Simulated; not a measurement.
Output of a run (abridged):

```
WARN dft: RAYON_NUM_THREADS=1 ignored (pool sized by the plan → 1); use --threads N
Pseudopotentials: kind: paw
Pseudopotential: Cu, paw, valence charge 19
Pseudopotential: I, paw, valence charge 17
Crystal: 16 atoms, lattice volume = 1008.804 Å³
Basis set: ecut = 420.4159175005146 eV, 19717 PW (Γ), exchange–correlation on 80×120×288 points (8 copies of the dense FFT grid, shifted against one another)
Bands: 173, of which v1, the nominal top of the filled ones, is band 144 counted from 1 (143 counted from 0)
Symmetry: 4 space group operations
k-points: 4 of 6 (time reversal used)
Initial density: superposition of atomic densities (neutral atoms: chi_scale 0, normalization atom)
Initial wavefunctions: pseudopotential atomic-orbital guess
Eigensolver: davidson
Functional: x = pbe(κ = 0.804, μ = 0.2195149727645171), c = pbe(β = 0.06672455060314922)
SCF iter   1: F=—  HF=-113107.805975 eV  |F-HF|=—  |Δ(HF+E_count)|=         —  Δρ=4.06e-2  dr2=1.18e1  ethr=3.10e-3  p=0.000 e·Å  D=1.25e-13 V/Å  ΔV_dip=-0.00 eV  dr2_dipole=4.41e-11  V_vac-E_F(+/−)=3.78/3.78 eV  ⟨swp⟩=13.0  Hψ=3748  notcnv=0
all-band conjugate gradients solve this SCF's bands
efield: sawtooth ramp at fractional position 0.9500 (placed from the atoms, in the widest stretch of the axis that holds none …
preconditioner: auto → Resta (q_TF=auto, 2.214 Å⁻¹)
SCF iter   2: F=—  HF=-113107.725835 eV  |F-HF|=—  |Δ(HF+E_count)|=   8.01e-2  Δρ=3.13e-2  dr2=5.26e0  ethr=3.10e-3  p=-0.000 e·Å  D=-6.11e-7 V/Å  ΔV_dip=0.00 eV  dr2_dipole=2.08e-10  V_vac-E_F(+/−)=4.44/4.44 eV  ⟨swp⟩=2.5  Hψ=1399  notcnv=0  defer=99
SCF iter   3: F=—  HF=-113105.934090 eV  |F-HF|=—  |Δ(HF+E_count)|=    1.79e0  Δρ=8.35e-3  dr2=6.53e-1  ethr=1.83e-3  p=0.000 e·Å  D=6.23e-7 V/Å  ΔV_dip=-0.00 eV  dr2_dipole=4.58e-10  V_vac-E_F(+/−)=4.00/4.00 eV  ⟨swp⟩=2.8  Hψ=1384  notcnv=0  defer=99
SCF iter   4: F=—  HF=-113105.805677 eV  |F-HF|=—  |Δ(HF+E_count)|=   1.28e-1  Δρ=2.48e-3  dr2=6.77e-2  ethr=2.27e-4  p=-0.000 e·Å  D=-1.56e-6 V/Å  ΔV_dip=0.00 eV  dr2_dipole=3.07e-11  V_vac-E_F(+/−)=3.95/3.95 eV  ⟨swp⟩=2.0  Hψ=864  notcnv=0  defer=99
SCF iter   5: F=—  HF=-113105.837087 eV  |F-HF|=—  |Δ(HF+E_count)|=   3.14e-2  Δρ=4.02e-3  dr2=1.00e-1  ethr=2.35e-5  p=0.000 e·Å  D=5.31e-7 V/Å  ΔV_dip=-0.00 eV  dr2_dipole=3.02e-10  V_vac-E_F(+/−)=3.89/3.89 eV  ⟨swp⟩=2.0  Hψ=1169  notcnv=0  defer=99
SCF iter   6: F=—  HF=-113105.818789 eV  |F-HF|=—  |Δ(HF+E_count)|=   1.83e-2  Δρ=1.12e-3  dr2=1.02e-2  ethr=2.35e-5  p=-0.000 e·Å  D=-4.11e-7 V/Å  ΔV_dip=0.00 eV  dr2_dipole=2.17e-11  V_vac-E_F(+/−)=3.87/3.87 eV  ⟨swp⟩=2.0  Hψ=1292  notcnv=0  defer=99
SCF iter   7: F=—  HF=-113105.818206 eV  |F-HF|=—  |Δ(HF+E_count)|=   5.83e-4  Δρ=2.01e-4  dr2=7.23e-4  ethr=3.55e-6  p=0.000 e·Å  D=1.35e-7 V/Å  ΔV_dip=-0.00 eV  dr2_dipole=1.71e-12  V_vac-E_F(+/−)=3.84/3.84 eV  ⟨swp⟩=2.0  Hψ=749  notcnv=0  defer=99
SCF iter   8: F=—  HF=-113105.818661 eV  |F-HF|=—  |Δ(HF+E_count)|=   4.54e-4  Δρ=2.04e-4  dr2=2.66e-4  ethr=2.51e-7  p=-0.000 e·Å  D=-1.56e-7 V/Å  ΔV_dip=0.00 eV  dr2_dipole=1.47e-10  V_vac-E_F(+/−)=3.82/3.82 eV  ⟨swp⟩=2.0  Hψ=873  notcnv=0  defer=99
SCF iter   9: F=—  HF=-113105.818671 eV  |F-HF|=—  |Δ(HF+E_count)|=   1.00e-5  Δρ=1.02e-4  dr2=8.84e-5  ethr=9.23e-8  p=-0.000 e·Å  D=-1.46e-6 V/Å  ΔV_dip=0.00 eV  dr2_dipole=5.18e-9  V_vac-E_F(+/−)=3.82/3.82 eV  ⟨swp⟩=2.0  Hψ=753  notcnv=0  defer=99
SCF iter  10: F=—  HF=-113105.818581 eV  |F-HF|=—  |Δ(HF+E_count)|=   8.98e-5  Δρ=8.65e-5  dr2=4.57e-5  ethr=3.07e-8  p=0.000 e·Å  D=6.62e-6 V/Å  ΔV_dip=-0.00 eV  dr2_dipole=6.56e-8  V_vac-E_F(+/−)=3.82/3.82 eV  ⟨swp⟩=2.0  Hψ=1169  notcnv=0  defer=99
SCF iter  11: F=—  HF=-113105.818571 eV  |F-HF|=—  |Δ(HF+E_count)|=   9.78e-6  Δρ=2.13e-5  dr2=2.83e-6  ethr=1.59e-8  p=-0.000 e·Å  D=-1.49e-6 V/Å  ΔV_dip=0.00 eV  dr2_dipole=2.86e-9  V_vac-E_F(+/−)=3.82/3.82 eV  ⟨swp⟩=2.0  Hψ=1169  notcnv=0  defer=99
SCF iter  12: F=—  HF=-113105.818571 eV  |F-HF|=—  |Δ(HF+E_count)|=   2.20e-7  Δρ=5.70e-6  dr2=2.77e-7  ethr=9.84e-10  p=-0.000 e·Å  D=-5.51e-7 V/Å  ΔV_dip=0.00 eV  dr2_dipole=3.69e-10  V_vac-E_F(+/−)=3.82/3.82 eV  ⟨swp⟩=2.0  Hψ=1169  notcnv=0  defer=99
SCF iter  13: F=-113105.818571 eV  HF=-113105.818571 eV  |F-HF|=1.91e-9  |Δ(HF+E_count)|=   6.81e-9  Δρ=2.84e-6  dr2=4.60e-8  ethr=3.47e-11  p=0.000 e·Å  D=2.63e-7 V/Å  ΔV_dip=-0.00 eV  dr2_dipole=6.11e-11  V_vac-E_F(+/−)=3.82/3.82 eV  ⟨swp⟩=17.8  [...]
SCF 1 converged in 13 iterations: F = -113105.818571 eV  dr2 = 4.60e-8
SCF converged after 13 iterations
Free energy (F): -113105.818571 eV
Harris-Foulkes:  -113105.818571 eV  (|F-HF|=1.91e-9)
Internal energy: -113105.818562 eV  (E = F + TS)
E sigma→0 (E₀):  -113105.818566 eV
Entropy (-TS):   -0.000009 eV (-0.001 meV/atom)
Fermi energy:    1.741381 eV
Dipole field:    D = -0.000004 V/Å  (p = -0.000025 e·Å, saw-weighted, corrected)
Work function:   Φ+ = 3.8181 eV   Φ− = 3.8180 eV
Levels:          The Fermi level and band energies are counted from a zero that moves with the ramp; work functions are not
--- Per-component energies (eV) ---
  E_band       = -8952.952171
  E_kinetic    = 3360.692757
  E_local      = -246361.176162  (includes V_loc(G=0)·N_el)
  E_nonlocal   = 8152.586206
  E_hartree    = 118086.359150
  E_xc         = -1397.253528
  E_vxc        = -1577.089201  (∫ρ·V_xc dr)
  E_paw        = -52868.684795  (= ΣΔE_a)
  E_vpaw       = -8700.654036  (= ΣTr[D̂ρ^β])
  E_aug_tail   = -0.011810  (compensation charges beyond the density's cutoff)
  E_efield     = 0.000000  (sawtooth field / dipole correction)
  E_vefield    = 0.000000  (∫n·V_field dr)
  E_ewald      = 57921.669620
  E_smearing   = -0.000009  (= −TS)
  E_closure    = -0.000000  (closes the sum)
  Σ components = -113105.818571   (vs F -113105.818571, Δ=0.00e0)
--- Forces (eV/Å), atoms counted from 1 ---
  atom   1  Cu    -0.13859912    -0.00000000    -0.01569812
  atom   2  Cu     0.40792348     0.00000000     0.57773766
  atom   3  Cu    -0.13859912     0.00000000    -0.01569812
  atom   4  Cu     0.40792348     0.00000000     0.57773766
  atom   5  Cu     0.40788778    -0.00000000    -0.57769881
  atom   6  Cu    -0.13859686    -0.00000000     0.01569429
  atom   7  Cu     0.40788778    -0.00000000    -0.57769881
  atom   8  Cu    -0.13859686    -0.00000000     0.01569429
  atom   9  I     -0.05997504     0.00000000    -0.29223403
  atom  10  I     -0.20933529     0.00000000    -0.60305904
  atom  11  I     -0.05997504     0.00000000    -0.29223403
  atom  12  I     -0.20933529     0.00000000    -0.60305904
  atom  13  I     -0.20931036    -0.00000000     0.60305446
  atom  14  I     -0.05999310     0.00000000     0.29222371
  atom  15  I     -0.20931036     0.00000000     0.60305446
  atom  16  I     -0.05999310     0.00000000     0.29222371
  max |Σ_I F_I| component: 4.02e-5 eV/Å
--- Band table (eV) ---
  k-point 0: bands = ["-110.5299", "-110.5298", "-110.5298", "-110.5298", "-110.2668", "-110.2668", "-110.2666", "-110.2666", "-67.9440", "-67.9440", "-67.9439", "-67.9439", "-67.9439", "-67.9439", "-67.9439", "-67.9438", "-67.9347", "-67.9347", [...]
  k-point 1: bands = ["-110.5299", "-110.5299", "-110.5298", "-110.5298", "-110.2668", "-110.2668", "-110.2666", "-110.2666", "-67.9440", "-67.9440", "-67.9439", "-67.9439", "-67.9439", "-67.9439", "-67.9439", "-67.9439", "-67.9347", "-67.9347", [...]
  k-point 2: bands = ["-110.5299", "-110.5298", "-110.5298", "-110.5298", "-110.2668", "-110.2668", "-110.2666", "-110.2666", "-67.9440", "-67.9440", "-67.9439", "-67.9439", "-67.9439", "-67.9439", "-67.9439", "-67.9438", "-67.9347", "-67.9347", [...]
  k-point 3: bands = ["-110.5298", "-110.5298", "-110.5298", "-110.5298", "-110.2668", "-110.2668", "-110.2666", "-110.2666", "-67.9440", "-67.9440", "-67.9439", "-67.9439", "-67.9439", "-67.9439", "-67.9439", "-67.9439", "-67.9347", "-67.9347", [...]
```

The structure:

```
CELL_PARAMETERS angstrom
      5.91085     0.00000     0.00000
      0.00000     8.35920     0.00000
      0.00000     0.00000    20.41700
ATOMIC_POSITIONS crystal
  Cu 0.00000 0.62500 0.44762
  Cu 0.50000 0.37500 0.34285
  Cu 0.00000 0.12500 0.44762
  Cu 0.50000 0.87500 0.34285
  Cu 0.00000 0.12500 0.65715
  Cu 0.50000 0.87500 0.55238
  Cu 0.00000 0.62500 0.65715
  Cu 0.50000 0.37500 0.55238
  I  0.25000 0.37500 0.44762
  I  0.75000 0.12500 0.34285
  I  0.25000 0.87500 0.44762
  I  0.75000 0.62500 0.34285
  I  0.25000 0.87500 0.65715
  I  0.75000 0.62500 0.55238
  I  0.25000 0.37500 0.65715
  I  0.75000 0.12500 0.55238
```

Question: Reconstruct the input of this run.

Answer: Other spellings and defaults could give the same log, and not every line can be read from it. The input that was run (DFT, PBE, plane waves, PAW files):

Input:
```yaml
# CuI
crystal:
  lattice:
    - [5.91085000, 0.00000000, 0.00000000]
    - [0.00000000, 8.35920400, 0.00000000]
    - [0.00000000, 0.00000000, 20.41700000]
  atoms:
    - { symbol: Cu, position_ang: [0.00000000, 5.22450250, 9.13899629] }
    - { symbol: Cu, position_ang: [2.95542500, 3.13470150, 7.00000928] }
    - { symbol: Cu, position_ang: [0.00000000, 1.04490050, 9.13899629] }
    - { symbol: Cu, position_ang: [2.95542500, 7.31430350, 7.00000928] }
    - { symbol: Cu, position_ang: [0.00000000, 1.04490050, 13.41699072] }
    - { symbol: Cu, position_ang: [2.95542500, 7.31430350, 11.27800371] }
    - { symbol: Cu, position_ang: [0.00000000, 5.22450250, 13.41699072] }
    - { symbol: Cu, position_ang: [2.95542500, 3.13470150, 11.27800371] }
    - { symbol: I, position_ang: [1.47771250, 3.13470150, 9.13899629] }
    - { symbol: I, position_ang: [4.43313750, 1.04490050, 7.00000928] }
    - { symbol: I, position_ang: [1.47771250, 7.31430350, 9.13899629] }
    - { symbol: I, position_ang: [4.43313750, 5.22450250, 7.00000928] }
    - { symbol: I, position_ang: [1.47771250, 7.31430350, 13.41699072] }
    - { symbol: I, position_ang: [4.43313750, 5.22450250, 11.27800371] }
    - { symbol: I, position_ang: [1.47771250, 3.13470150, 13.41699072] }
    - { symbol: I, position_ang: [4.43313750, 1.04490050, 11.27800371] }
basis:
  ecutwfc: 30.9 Ry
kpoints:
  mp_grid: { grid: [3, 2, 1] }
hamiltonian:
  xc: pbe
  pseudopotentials: { paw: { folder: ./paw }, kind: paw }
efield:
  axis: 3
  dipole_correction: true
scf:
  occupations: { method: gaussian, width: 0.0147 Ry }
output:
  forces: true
  eigenvalues: true
```

The starting cell has typed, rounded lattice constants, without a prior relaxation at this level. The slab is cut from that crystal, and its faces are unrelaxed. Its lattice was rescaled in the plane by a random factor within 2.5 % of one. Spin-orbit coupling is off. Spin polarisation is off, though cut faces can carry moments; a gap of a slab can lie between surface states.

The program is a code for electronic structure.
